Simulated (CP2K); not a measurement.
A working CP2K input for Cs3BiBr6 (Fm-3m, 10 atoms in the cell) (DFT LDA (Pade form), GPW, DZVP-MOLOPT-SR-GTH basis, GTH-PADE potentials (GTH_POTENTIALS)):

```
&GLOBAL
  PROJECT scf
  RUN_TYPE ENERGY_FORCE
  PRINT_LEVEL LOW
&END GLOBAL
&FORCE_EVAL
  METHOD Quickstep
  STRESS_TENSOR ANALYTICAL
  &DFT
    BASIS_SET_FILE_NAME BASIS_MOLOPT
    POTENTIAL_FILE_NAME GTH_POTENTIALS
    &QS
      METHOD GPW
      EPS_DEFAULT 1E-10
    &END QS
    &MGRID
      CUTOFF 500
      REL_CUTOFF 50
      NGRIDS 5
    &END MGRID
    &SCF
      SCF_GUESS ATOMIC
      EPS_SCF 1E-6
      MAX_SCF 100
      ADDED_MOS 13
      &DIAGONALIZATION
        ALGORITHM STANDARD
      &END DIAGONALIZATION
      &MIXING
        METHOD BROYDEN_MIXING
        ALPHA 0.2
        NBUFFER 10
        BETA 1.5
      &END MIXING
    &END SCF
    &KPOINTS
      SCHEME MONKHORST-PACK 2 2 2
      GAMMA_CENTERED T
    &END KPOINTS
    &XC
      &XC_FUNCTIONAL PADE
      &END XC_FUNCTIONAL
    &END XC
    &PRINT
      &MO
        EIGENVALUES T
        OCCUPATION_NUMBERS T
        NDIGITS 8
        FILENAME mo
        &EACH
          QS_SCF 0
        &END EACH
        ADD_LAST NUMERIC
      &END MO
      &MULLIKEN OFF
      &END MULLIKEN
    &END PRINT
  &END DFT
  &SUBSYS
    &CELL
      A 9.01364100 0.00000000 0.00000000
      B 4.50682100 7.80604200 0.00000000
      C 4.50682100 2.60201400 7.35960700
      PERIODIC XYZ
    &END CELL
    &COORD
      Cs      13.52046225     7.80604200     5.51970525
      Cs       4.50682075     2.60201400     1.83990175
      Cs       9.01364150     5.20402800     3.67980350
      Bi       0.00000000     0.00000000     0.00000000
      Br       9.01364123     2.37605510     1.68012468
      Br       9.01364177     8.03200090     5.67948232
      Br       6.56454510     6.61801445     1.68012468
      Br      11.46273790     3.79004155     5.67948232
      Br       6.56454510     3.79004155     5.67948232
      Br      11.46273790     6.61801445     1.68012468
    &END COORD
    &KIND Cs
      BASIS_SET DZVP-MOLOPT-SR-GTH-q9
      POTENTIAL GTH-PADE-q9
    &END KIND
    &KIND Bi
      BASIS_SET DZVP-MOLOPT-SR-GTH-q5
      POTENTIAL GTH-PADE-q5
    &END KIND
    &KIND Br
      BASIS_SET DZVP-MOLOPT-SR-GTH-q7
      POTENTIAL GTH-PADE-q7
    &END KIND
  &END SUBSYS
  &PRINT
    &FORCES ON
    &END FORCES
    &STRESS_TENSOR ON
    &END STRESS_TENSOR
  &END PRINT
&END FORCE_EVAL
```

The run converged in 22 iterations: free energy E − TS -4013.4230 eV; top of the valence band (on the code's own zero) -0.73 eV; gap on the k-point mesh 3.31 eV; pressure -1.87 GPa; largest force (vector length) 0.204 eV/Å. Each of these slips is then made, one at a time:

(1)
```diff
-      CUTOFF 500
+      CUTOFF 50
```

(2)
```diff
-      BASIS_SET DZVP-MOLOPT-SR-GTH-q9
+      BASIS_SET DZVP-MOLOPT-LR-SR-GTH-q9
```

Task: Predict the outcome of each change.

Result: 
(1) A much coarser density grid, which changes little for this crystal and basis. The run converged in 22 iterations, and against the sound input the free energy hardly moves (within 1 meV/atom), the pressure stays at -1.87 GPa, the largest force hardly changes (0.204 to 0.203 eV/Å) and the gap on the mesh stays at 3.313 eV.

(2) A basis or potential name that is not in the library file. The program stopped before any SCF iteration, with the message: The requested basis set <DZVP-MOLOPT-LR-SR-GTH-q9> for element <Cs> was not found in the basis set files <BASIS_MOLOPT> aobasis/basis_set_types.F:1523.

The starting cell comes from a database of computed structures (which also holds hypothetical and non-ambient phases and stackings), without a prior relaxation at this level. Its lattice was rescaled by a random factor within 2.5 % of one. Spin-orbit coupling is off. Values carry the incompleteness of an atom-centred basis.

Left out of this page: 4 runs of the series outside the window shown, repeating another row's setting, or not comparable.
